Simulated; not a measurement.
Take HfO2 in the fluorite structure (space group Fm-3m, No. 225; a = 5.0976 Å) as the base. Axes: x, y, z lie along the cube axes.

Modification: uniaxial stress, 2 GPa tension along x, with the cell and atoms free to relax against it.

Levels (PAW): PBE (420 eV, no spin-orbit coupling); r2SCAN (500 eV, spin-orbit coupling left out); HSE06 (420 eV, no spin-orbit coupling); PBE+SOC (420 eV, spin-orbit coupling included).

One geometry, relaxed with PBE, under each level:

```tsv
level	band gap	lowest conduction level above the VBM at special points	electron mass	pressure
PBE	3.72 eV	X 3.72 eV; M 3.72 eV; Γ 3.80 eV; S₀ 4.25 eV	1.2 mₑ along k, 0.74 mₑ across (at X)	-6.7 kbar
r2SCAN	4.22 eV	X 4.22 eV; M 4.22 eV; Γ 4.32 eV; S₀ 4.72 eV	1.2 mₑ along k, 0.77 mₑ across (at X)	-66.3 kbar
HSE06	5.32 eV	X 5.32 eV; M 5.32 eV; Γ 5.46 eV	–	–
PBE+SOC	3.73 eV	X 3.73 eV; M 3.73 eV; Γ 3.81 eV; S₀ 4.25 eV	1.2 mₑ along k, 0.75 mₑ across (at X)	-8.8 kbar
```

Single points use the geometry relaxed with PBE. Their cutoffs differ, which shifts pressures a little. HSE06 gaps are upper bounds (no full band path). Differences between runs with and without spin-orbit coupling are approximate. With Hf present, leaving out spin-orbit coupling can change the band edges. Load acts through the strain it causes; cell and atoms are relaxed under it. Masses are band curvatures over ±0.01 Å⁻¹ around the edge. Along k means along the line from Γ to the band edge. Beyond what the load breaks, stability against distortions was not tested. This is not the structure that HfO2 has at room temperature and ambient pressure. Labels are those of the standard path for the cell's own space group.
